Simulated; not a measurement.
The starting structures come from a database of crystals and need not be the phases stable at ambient conditions.

Tunnelling through a barrier is set by its complex band structure: the current falls as exp(−2κd) with the smallest κ.

Data:

```yaml
crystal:
  lattice:
    - [3.39914, 0.00000, 0.00000]
    - [0.00000, 3.39914, 0.00000]
    - [1.69957, -1.69957, 2.33145]
  atoms:
    - { symbol: Ca, position: [0.00000, 0.00000, 0.00000] }
    - { symbol: O, position: [0.50000, 0.50000, 0.00000] }
```

Space group of this cell: I4/mmm. The cell is strained (lengths along the current scaled by 0.97, ions clamped); by r2SCAN its mean pressure is 3.1 GPa.

Transport runs along the normal of the first two printed cell vectors, the (001) (indices of the unstrained crystal) plane of the conventional cell.

The gap is the functional's own, uncorrected, and κ follows it; spin-orbit coupling is left out. Mid-gap values are interpolated between the computed energies.

Question: Predict the band gap and the smallest decay constant κ at mid-gap from the program with r2SCAN.

Answer: Gap 4.06 eV on a 14×14×14 mesh; κ = 0.327 1/Å, at the zone centre.
